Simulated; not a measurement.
Start of a relaxation of NiGe (0 0 1) on Si0.875Ge0.125, ordered (0 0 1) (film strained to the substrate, started from cuts of the bulks and a machine-learned relaxation; slabs Ge4Si40 and Ni18Ge24, which can lie off the formulas), prepared with a machine-learned potential:

```
CELL_PARAMETERS angstrom
      5.50034     0.00000     0.00051
      5.50034    11.00068    -0.01084
      0.00275     3.63515    25.74089
ATOMIC_POSITIONS crystal
  Ge 0.05040 0.93848 0.17928
  Ge 0.54811 0.43676 0.18081
  Si 0.30400 0.18592 0.17990
  Si 0.79938 0.68958 0.18035
  Si 0.65177 0.10706 0.01960
  Si 0.08145 0.62575 0.02605
  Si 0.86610 0.37068 0.02126
  Si 0.39861 0.84838 0.01338
  Si 0.51005 0.97138 0.06767
  Si 0.01074 0.47139 0.07579
  Si 0.77900 0.21862 0.07218
  Si 0.26683 0.72397 0.07348
  Si 0.16967 0.07917 0.12451
  Si 0.65640 0.58216 0.12753
  Si 0.41246 0.32519 0.12573
  Si 0.90117 0.83131 0.12454
  Ge 0.11972 0.86979 0.39466
  Ge 0.61484 0.37305 0.39481
  Si 0.36436 0.12250 0.39330
  Si 0.86593 0.62143 0.39496
  Si 0.69043 0.04684 0.23426
  Si 0.18675 0.54816 0.23459
  Si 0.94976 0.29369 0.23431
  Si 0.44603 0.79532 0.23431
  Si 0.58433 0.90433 0.28725
  Si 0.08248 0.40516 0.28738
  Si 0.83366 0.15441 0.28716
  Si 0.33321 0.65494 0.28743
  Si 0.22717 0.01420 0.33992
  Si 0.72642 0.51508 0.34046
  Si 0.47360 0.26270 0.33999
  Si 0.97419 0.76158 0.34053
  Si 0.74920 0.98102 0.44721
  Si 0.25331 0.48455 0.44991
  Si 0.01639 0.22937 0.44833
  Si 0.51695 0.72375 0.45051
  Si 0.65636 0.83506 0.50132
  Si 0.15345 0.34090 0.50202
  Si 0.89540 0.08776 0.49853
  Si 0.39093 0.58749 0.50674
  Si 0.27405 0.93367 0.54840
  Si 0.80060 0.44909 0.55483
  Si 0.54966 0.19157 0.55280
  Si 0.03624 0.70992 0.56125
  Ni 0.36180 0.30943 0.68193
  Ni 0.02865 0.67265 0.65449
  Ni 0.76688 0.95423 0.66593
  Ni 0.86541 0.31649 0.71594
  Ni 0.54215 0.65008 0.67904
  Ni 0.19958 0.99863 0.67351
  Ge 0.57680 0.26154 0.76801
  Ge 0.22218 0.63967 0.74605
  Ge 0.00027 0.94277 0.74746
  Ge 0.00189 0.48846 0.71161
  Ge 0.63022 0.80850 0.70744
  Ge 0.38195 0.11145 0.71574
  Ge 0.47125 0.47431 0.65773
  Ge 0.17455 0.82567 0.62609
  Ge 0.74671 0.16511 0.64348
  Ge 0.01408 0.29873 0.63131
  Ge 0.77911 0.60928 0.60211
  Ge 0.43187 0.03766 0.59958
  Ni 0.44057 0.24081 0.85812
  Ni 0.13390 0.56082 0.89999
  Ni 0.78445 0.90808 0.89466
  Ni 0.22331 0.45393 0.79717
  Ni 0.87390 0.79783 0.79094
  Ni 0.62528 0.05481 0.80045
  Ni 0.67739 0.50201 0.77327
  Ni 0.41281 0.75922 0.78136
  Ni 0.07403 0.10346 0.77687
  Ni 0.92113 0.24909 0.89246
  Ni 0.61342 0.60620 0.90729
  Ni 0.31926 0.88363 0.91898
  Ge 0.55106 0.25836 0.94311
  Ge 0.44331 0.52383 0.97392
  Ge 0.94203 0.94772 0.97139
  Ge 0.01540 0.39450 0.93078
  Ge 0.76739 0.73221 0.94835
  Ge 0.36073 0.08289 0.91550
  Ge 0.54524 0.44677 0.85846
  Ge 0.18563 0.74995 0.86534
  Ge 0.92182 0.06945 0.86217
  Ge 0.04181 0.29611 0.80631
  Ge 0.82589 0.61472 0.82606
  Ge 0.44582 0.91691 0.82704
```

Level of theory: PBE (plane waves to 420 eV, PAW). No spin–orbit coupling; the runs are not spin-polarised. Its k-point mesh 5×3×1, Fermi–Dirac width 0.05 eV.

Held fixed: cell quantities a, b, gamma; free forces relaxed under 0.04 eV/Å.

What does it relax into, and how much energy is released?

The energy falls by 1.566 eV, and the end has space group P1.

```
CELL_PARAMETERS angstrom
      5.50034     0.00001     0.00138
      5.50037    10.99949    -0.16140
      0.00687     3.28007    25.41409
ATOMIC_POSITIONS crystal
  Ge 0.05378 0.93385 0.17934
  Ge 0.56133 0.43026 0.18076
  Si 0.31336 0.18196 0.17745
  Si 0.80535 0.68554 0.17893
  Si 0.62970 0.10572 0.01287
  Si 0.10417 0.61257 0.02265
  Si 0.90236 0.35427 0.01903
  Si 0.41994 0.83447 0.01404
  Si 0.51848 0.96251 0.06668
  Si 0.02954 0.46267 0.07444
  Si 0.79180 0.20777 0.06901
  Si 0.27946 0.71413 0.07295
  Si 0.17273 0.07123 0.12373
  Si 0.66605 0.57283 0.12698
  Si 0.42947 0.31979 0.12359
  Si 0.90694 0.82615 0.12349
  Ge 0.11701 0.87337 0.39585
  Ge 0.61753 0.37692 0.39745
  Si 0.36280 0.12892 0.39301
  Si 0.86229 0.62518 0.39435
  Si 0.69102 0.04648 0.23399
  Si 0.19030 0.54595 0.23352
  Si 0.96083 0.28973 0.23364
  Si 0.44970 0.79257 0.23387
  Si 0.58481 0.90515 0.28709
  Si 0.08839 0.40454 0.28702
  Si 0.83863 0.15461 0.28717
  Si 0.33614 0.65398 0.28716
  Si 0.22547 0.01601 0.34075
  Si 0.72720 0.51525 0.34028
  Si 0.47821 0.26667 0.34050
  Si 0.97267 0.76384 0.34034
  Si 0.74015 0.99029 0.44739
  Si 0.24292 0.49176 0.45066
  Si 0.02186 0.23525 0.45054
  Si 0.51208 0.72877 0.45057
  Si 0.64735 0.84490 0.50118
  Si 0.14659 0.35113 0.50536
  Si 0.89551 0.09656 0.49971
  Si 0.38401 0.59678 0.50737
  Si 0.26809 0.94524 0.55146
  Si 0.77815 0.45152 0.56151
  Si 0.55290 0.20631 0.55518
  Si 0.02998 0.72591 0.55989
  Ni 0.33944 0.32261 0.69187
  Ni 0.97466 0.70958 0.65270
  Ni 0.72862 0.97028 0.67671
  Ni 0.88336 0.27994 0.71319
  Ni 0.50750 0.66182 0.67382
  Ni 0.16112 0.03083 0.67642
  Ge 0.59229 0.24090 0.77523
  Ge 0.19952 0.65133 0.74042
  Ge 0.02511 0.95147 0.75469
  Ge 0.97566 0.51923 0.69437
  Ge 0.57083 0.82490 0.70662
  Ge 0.37096 0.11624 0.72963
  Ge 0.52181 0.46184 0.65646
  Ge 0.14165 0.85225 0.62816
  Ge 0.70902 0.17922 0.64873
  Ge 0.08146 0.27708 0.63028
  Ge 0.73701 0.63711 0.59402
  Ge 0.42243 0.05808 0.60098
  Ni 0.38395 0.27868 0.86108
  Ni 0.16281 0.52798 0.89741
  Ni 0.77191 0.89656 0.89998
  Ni 0.22873 0.44796 0.77741
  Ni 0.86563 0.80920 0.78751
  Ni 0.63231 0.04690 0.81293
  Ni 0.66800 0.51121 0.76106
  Ni 0.42568 0.74904 0.78642
  Ni 0.06674 0.11014 0.79661
  Ni 0.92624 0.23563 0.88230
  Ni 0.61098 0.58828 0.89720
  Ni 0.33584 0.84835 0.92128
  Ge 0.57812 0.28003 0.94396
  Ge 0.47856 0.49999 0.97242
  Ge 0.95167 0.92035 0.97966
  Ge 0.00883 0.37918 0.92556
  Ge 0.78795 0.70613 0.94631
  Ge 0.38696 0.09620 0.91748
  Ge 0.54485 0.44199 0.84447
  Ge 0.16210 0.73350 0.86733
  Ge 0.95597 0.03890 0.87959
  Ge 0.01575 0.31732 0.79899
  Ge 0.86946 0.60676 0.81916
  Ge 0.44404 0.90673 0.83353
```
